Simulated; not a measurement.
A 64-atom cell of Au on the Zn site in zinc-blende ZnS, charge −1, off equilibrium (a step of a relaxation). Method: PBE, PAW (plane waves to 420 eV). 2×2×2 shifted k-points, no spin polarisation. The relaxation began from host sites, with small random moves. Other starts of this defect can end lower.

```
64
Lattice="10.887 0.000 0.000 0.000 0.000 -10.887 0.000 10.887 0.000" Properties=species:S:1:pos:R:3 pbc="T T T"
Au     0.032     0.032     0.023
Zn    -0.020     2.748    -2.765
Zn     2.725     2.765     0.015
Zn     2.690    -0.045    -2.717
S      1.358     4.077    -1.361
S      1.371     1.360    -4.084
S      4.076     1.358    -1.368
S      4.086     4.083    -4.082
Zn     0.006     5.454    -0.002
Zn    -0.009     8.169    -2.766
Zn     2.738     8.145     0.028
Zn     2.719     5.441    -2.719
S      1.424     9.468    -1.427
S      1.369     6.791    -4.090
S      4.091     6.794    -1.367
S      4.096     9.516    -4.093
Zn     0.002    -0.002    -5.447
Zn     0.044     2.737    -8.174
Zn     2.727     2.717    -5.444
Zn     2.761     0.036    -8.184
S      1.378     4.098    -6.788
S      1.429     1.405    -9.460
S      4.106     1.373    -6.792
S      4.098     4.093    -9.513
Zn    -0.005     5.444    -5.439
Zn    -0.033     8.203    -8.157
Zn     2.713     8.162    -5.440
Zn     2.722     5.456    -8.167
S      1.367     9.526    -6.811
S      1.361     6.807    -9.525
S      4.086     6.802    -6.802
S      4.082     9.530    -9.524
Zn     5.447     0.001    -0.003
Zn     5.439     2.720    -2.716
Zn     8.195     2.722    -0.001
Zn     8.136     0.027    -2.760
S      6.797     4.089    -1.374
S      6.792     1.371    -4.096
S      9.481     1.399    -1.420
S      9.518     4.090    -4.088
Zn     5.450     5.439    -0.012
Zn     5.447     8.167    -2.712
Zn     8.151     8.160     0.052
Zn     8.169     5.447    -2.714
S      6.805     9.521    -1.359
S      6.804     6.805    -4.081
S      9.525     6.812    -1.361
S      9.523     9.523    -4.088
Zn     5.446    -0.010    -5.443
Zn     5.457     2.718    -8.164
Zn     8.165     2.717    -5.444
Zn     8.165    -0.016    -8.116
S      6.804     4.080    -6.803
S      6.807     1.358    -9.530
S      9.527     1.363    -6.807
S      9.533     4.083    -9.533
Zn     5.445     5.445    -5.441
Zn     5.437     8.160    -8.160
Zn     8.160     8.158    -5.444
Zn     8.164     5.436    -8.162
S      6.796     9.516    -6.793
S      6.789     6.785    -9.521
S      9.519     6.786    -6.794
S      9.473     9.457    -9.475
```

Task: Which atoms (counted from 1) feel the largest forces, and how much energy is released by the end of this relaxation?

Result: 
| atom | Fx | Fy | Fz | size (eV/Å) |
|---|---|---|---|---|
| S22 | 0.27 | 0.44 | 0.10 | 0.52 |
| S13 | -0.01 | -0.51 | 0.04 | 0.51 |
| S39 | -0.22 | 0.28 | -0.33 | 0.48 |
| Zn2 | -0.03 | -0.30 | 0.31 | 0.43 |
| Zn11 | -0.17 | 0.18 | -0.33 | 0.41 |
Relaxation lowers the energy by 0.11 eV.
